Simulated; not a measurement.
Cell of SnSe2 on SnSe2 (SnSe2 octahedral (1T); facing Se atop Se, which symmetry holds and which is mostly a maximum against sliding), with its geometry taken from a PBE+D3(BJ) run:

```
CELL_PARAMETERS angstrom
      3.82388     0.00000     0.00000
     -1.91194     3.31158     0.00000
      0.00000     0.00000    27.46000
ATOMIC_POSITIONS crystal
  Se 0.66667 0.33333 0.31522
  Sn 0.00000 0.00000 0.37353
  Se 0.33333 0.66667 0.43182
  Se 0.33333 0.66667 0.56819
  Sn 0.00000 0.00000 0.62647
  Se 0.66667 0.33333 0.68478
```

Computed with PBE+D3(BJ) with spin-orbit coupling (plane waves to 420 eV, PAW).  Its k-point mesh 9×9×1, Fermi–Dirac width 0.01 eV. A dipole correction is on.

Question: Give the plane-averaged electrostatic potential energy of an electron along the normal (the smooth PAW potential), about its mean over the cell, from 5 Å under the lowest atom to 5 Å over the highest.

Answer: 
```
z (Å) | V (eV)
    3.719 | ############################## 3.00
    4.005 | ############################## 3.00
    4.434 | ############################## 3.00
    4.720 | ############################## 3.00
    5.006 | ############################## 3.00
    5.435 | ############################## 3.00
    5.721 | ############################## 2.99
    6.150 | ############################## 2.98
    6.436 | ############################## 2.94
    6.722 | ############################## 2.87
    7.151 | ############################# 2.53
    7.437 | ########################### 1.89
    7.723 | ###################### 0.29
    8.152 | ########## -3.50
    8.438 | ####### -4.51
    8.867 | #### -5.42
    9.153 | ## -6.15
    9.439 |  -6.85
    9.868 | #### -5.53
   10.154 | ######### -3.89
   10.441 | ######## -4.25
   10.870 | # -6.56
   11.156 |  -6.77
   11.585 | #### -5.58
   11.871 | ###### -4.97
   12.157 | ######## -4.32
   12.586 | ############### -1.84
   12.872 | ######################## 0.87
   13.158 | ########################### 2.05
   13.587 | ############################# 2.60
   13.873 | ############################# 2.60
   14.302 | ########################### 2.05
   14.588 | ######################## 0.87
   14.874 | ############### -1.84
   15.303 | ######## -4.32
   15.589 | ###### -4.97
   15.875 | #### -5.58
   16.304 |  -6.77
   16.590 | # -6.57
   17.019 | ######## -4.25
   17.306 | ######### -3.90
   17.592 | #### -5.53
   18.021 |  -6.85
   18.307 | ## -6.15
   18.593 | #### -5.42
   19.022 | ####### -4.52
   19.308 | ########## -3.51
   19.737 | ###################### 0.28
   20.023 | ########################### 1.88
   20.309 | ############################# 2.52
   20.738 | ############################## 2.86
   21.024 | ############################## 2.94
   21.310 | ############################## 2.97
   21.739 | ############################## 2.99
   22.025 | ############################## 2.99
   22.454 | ############################## 3.00
   22.740 | ############################## 3.00
   23.026 | ############################## 3.00
   23.455 | ############################## 3.00
   23.741 | ############################## 3.00
```
